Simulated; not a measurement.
System: interstitial Na in spinel MgAl2O4 (charge state +1). All values below come from PBE, PAW (plane waves to 420 eV).

Cell of 56 host sites held at the relaxed PBE lattice; the Γ point alone; Fermi-Dirac width 0.01 eV, spin-restricted; finite-size errors left in. No zero-point or tunnelling terms. The charge state is imposed; whether it is stable for some Fermi level was not computed. Sites that were not tried may lie lower.

Barriers: single points on a 2×2×2 k-point mesh shifted by half a step at the bands' geometries.

The step: several atoms move together, Na the farthest. Atoms about the jump, Cartesian Å from the middle of the jump, before and after:

```tsv
atom	x0	y0	z0	x1	y1	z1
Na1	0.00	1.02	1.02	0.00	-1.02	-1.02
O2	0.07	1.10	-1.13	0.07	1.13	-1.10
O3	0.07	-1.13	1.10	0.07	-1.10	1.13
O4	2.15	0.95	0.95	2.13	0.89	0.89
O5	2.13	-0.89	-0.89	2.15	-0.95	-0.95
Mg6	-1.21	-0.19	-0.19	-1.21	0.19	0.19
Al7	2.06	1.02	-1.04	2.06	1.04	-1.02
Al8	2.06	-1.04	1.02	2.06	-1.02	1.04
Mg9	1.01	-2.03	-2.03	1.21	-2.24	-2.23
Mg10	1.21	2.23	2.24	1.01	2.03	2.03
```

Where do these atoms stand at the saddle point, and how high is it?


| atom | x | y | z |
|---|---|---|---|
| Na1 | 0.62 | 0.03 | -0.03 |
| O2 | -0.35 | 1.23 | -1.22 |
| O3 | -0.26 | -1.20 | 1.20 |
| O4 | 2.26 | 0.90 | 0.89 |
| O5 | 2.26 | -0.89 | -0.90 |
| Mg6 | -1.58 | 0.00 | 0.00 |
| Al7 | 2.43 | 1.13 | -1.13 |
| Al8 | 2.39 | -1.12 | 1.12 |
| Mg9 | 1.03 | -2.05 | -2.06 |
| Mg10 | 1.03 | 2.06 | 2.06 |
It lies 2.18 eV above the start and 2.18 eV above the end. The saddle point's order was not checked, and it lies on a symmetry element of the cell, where a band can be held. Symmetry-equivalent saddle points exist between the same ends.
